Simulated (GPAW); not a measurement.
# Several settings converged on Sc (P-3m1, 2 atoms in the cell)

```
CELL_PARAMETERS angstrom
      1.65996    -2.87514     0.00000
      1.65996     2.87514     0.00000
      0.00000     0.00000     5.28581
ATOMIC_POSITIONS crystal
  Sc 0.33333 0.66667 0.25946
  Sc 0.66667 0.33333 0.75000
```

Base method: PBE, GPAW PAW datasets PBE (gpaw-data 1.0.1) (plane waves; GPAW).

Base settings: mode = pw; ecut = 850 eV; xc = PBE; kpts = 5 5 3; mesh shift (steps) = 0 0 0; occupations.name = fermi-dirac; occupations.width = 0.1 eV; nbands = -10; convergence.forces = 0.001 eV/Å; symmetry.symmorphic = false.

The count of work is k-points × plane waves × bands × iterations; it is no time. Core times come from one kind of shared machine, to one figure; runs under 30 s give none.

**The k-point mesh**

The second cell is the first with its lattice scaled by 0.98.

Only quantities that move along the ladder and can be compared are tabulated.

| kpts | free energy less the last step's (meV/atom) | energy of the compressed cell less the first (meV/atom) | pressure (GPa) | largest difference of a force vector from the last step's (eV/Å) | count of work / last | core time / last (rough) |
|---|---|---|---|---|---|---|
| 2 2 1 | -320.29 | -71.07 | -8.22 | 0.024 | 0.042 | – |
| 3 3 2 | 73.17 | 0.89 | -1.42 | 0.005 | 0.10 | – |
| 5 5 3 | 10.28 | 8.10 | -0.77 | 0.000 | 0.23 | 0.4 |
| 6 6 4 | -1.34 | 4.45 | -1.12 | 0.002 | 0.51 | 0.8 |
| 8 8 5 | 0.84 | 5.49 | -1.02 | 0.000 | 0.74 | 1 |
| 9 9 5 | 0.00 | 5.30 | -1.05 | 0.000 | 1.0 | 1 |

Coarsest kpts that holds the free energy within 5 meV/atom of the last step, with all finer ones: 6 6 4; the step before is off by 10 meV/atom.

Coarsest kpts that holds the energy of the compressed cell less the first within 0.5 meV/atom of the last step, with all finer ones: 8 8 5; the step before is off by 0.85 meV/atom.

Coarsest kpts that holds the pressure within 0.5 GPa of the last step, with all finer ones: 3 3 2, at 0.10 of the last step's count of work; the step before is off by 7.2 GPa.

The energy difference between the two cells stays within 1 meV/atom of the last step's from 6 6 4 on, the total only from 8 8 5 on: much of the error is common to both cells and cancels.

**The k-point mesh at a smearing width of 0.05 eV**

In this ladder: occupations.width = 0.05 eV.

The second cell is the first with its lattice scaled by 0.98.

Only quantities that move along the ladder and can be compared are tabulated.

| kpts | free energy less the last step's (meV/atom) | energy of the compressed cell less the first (meV/atom) | pressure (GPa) | largest difference of a force vector from the last step's (eV/Å) | count of work / last | core time / last (rough) |
|---|---|---|---|---|---|---|
| 4 4 2 | -13.61 | 7.84 | -0.87 | 0.010 | 0.15 | 0.2 |
| 6 6 3 | 5.42 | 2.82 | -1.24 | 0.007 | 0.24 | 0.2 |
| 7 7 4 | -4.04 | 2.47 | -1.34 | 0.001 | 0.40 | 0.3 |
| 10 10 6 | 0.00 | 3.86 | -1.20 | 0.000 | 1.0 | 1 |

Coarsest kpts that holds the energy of the compressed cell less the first within 2 meV/atom: not settled: the last two steps still differ by 1.4 meV/atom, over half the tolerance, so the ladder does not show it.

Coarsest kpts that holds the pressure within 0.2 GPa: not settled: the last two steps still differ by 0.15 GPa, over half the tolerance, so the ladder does not show it.

Coarsest kpts that holds the free energy within 5 meV/atom: not settled: the last two steps still differ by 4.0 meV/atom, over half the tolerance, so the ladder does not show it.

**The setting conv density**

In this ladder: convergence.forces = default. Moved along: convergence.energy, convergence.eigenstates.

The mesh stays at the base's, so the ladder's end is converged at best in this setting alone.

Only quantities that move along the ladder and can be compared are tabulated.

| convergence.density | pressure (GPa) |
|---|---|
| 0.01 e/electron | -0.90 |
| 0.001 e/electron | -0.76 |
| 0.0001 e/electron | -0.77 |
| 1e-07 e/electron | -0.77 |

Coarsest convergence.density that holds the pressure within 0.1 GPa of the last step, with all finer ones: 0.001 e/electron; the step before is off by 0.13 GPa.

On the base run: the starting cell has typed, rounded lattice constants, without a prior relaxation at this level. Its lattice was rescaled by up to half a per cent. One atom was moved a little off its site on purpose. Without a gap this mesh is coarse (it stands for a supercell whose shortest vector is 16 Å).
